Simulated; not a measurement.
Structures of equal composition on the (111) surface of fcc Ir: a layer of Ta in place of the second plane; a layer of Ta in place of the third plane. The slabs share one bottom face, and each structure is named by its start. These are constructed structures in small cells; real faces may alloy, dewet or reconstruct in larger ones, and not all known structures of the face are among them. Slabs of about 11 Å, Fermi-Dirac smearing of 0.1 eV. Bottom of the slabs: a bare face, its two planes held. Relaxed from the named starts with such symmetry as they have, on meshes of like density; energies extrapolated to zero smearing; spin only where a row says so; no spin-orbit coupling, no U. Brackets mark spin-polarised runs, whose order is one that fits the cell.

Calculation: PBE (plane waves to 420 eV, PAW).

Problem. Put the candidates in order of energy per 1x1 cell, lowest first, for PBE.

Solution. a layer of Ta in place of the second plane (0.000 eV), a layer of Ta in place of the third plane (0.571 eV)
